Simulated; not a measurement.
What uniaxial strain ε_zz = +2.50 % does to MgO

Base system: MgO in the rock salt structure (space group Fm-3m, No. 225; a = 4.2537 Å). Axes: x, y, z lie along the cube axes.

One thing is altered: the cell is stretched by 2.50 % along z with no lateral relaxation; the atoms relax in the strained cell.

Computed with PBE (PAW; 420 eV plane waves; no spin-orbit coupling). k-mesh 13×13×13 (Γ-centred); smearing 0.05 eV (Fermi–Dirac).

| quantity | base | changed | shift |
|---|---|---|---|
| volume per atom | 9.62 Å³ | 9.86 Å³ | +0.24 Å³ |
| space group | Fm-3m (No. 225) | I4/mmm (No. 139) | – |
| shortest interatomic distance | 2.127 Å | 2.127 Å | 0.000 Å |
| energy relative to the base (free energy F) | 0 meV/atom | +4.5 meV/atom | +4.5 meV/atom |
| pressure (mean of the normal stresses, compression positive) | 0.01 GPa | -3.32 GPa | -3.33 GPa |
| band gap | 4.46 eV | 4.20 eV | -0.26 eV |
| gap character | direct at Γ | direct at Γ | – |
| electron mass | 0.34 mₑ (at Γ) | 0.32 mₑ along z, 0.33 mₑ across (at Γ) | – |
| hole mass | – | 0.36 mₑ along z, 2.2 mₑ across (at Γ) | – |
| valence-band top at Γ (three highest levels, from the VBM) | 0.00, 0.00, 0.00 eV | 0.00, -0.05, -0.05 eV | – |
| stress (xx, yy, zz, yz, xz, xy; compression positive) | – | (-2.13, -2.13, -5.70, 0.00, 0.00, 0.00) GPa | – |

Final structure:

```yaml
crystal:
  lattice:
    - [0.00000, 2.12687, 2.18004]
    - [2.12687, 0.00000, 2.18004]
    - [2.12687, 2.12687, 0.00000]
  atoms:
    - { symbol: Mg, position: [0.00000, 0.00000, 0.00000] }
    - { symbol: O, position: [0.50000, 0.50000, 0.50000] }
```

Cost of the whole job for the changed cell (relaxation, final SCF and bands): very roughly 10 core-seconds.

Masses are band curvatures over ±0.01 Å⁻¹ around the edge. No phonon test of stability was made. k-point labels follow each cell's own Brillouin zone.
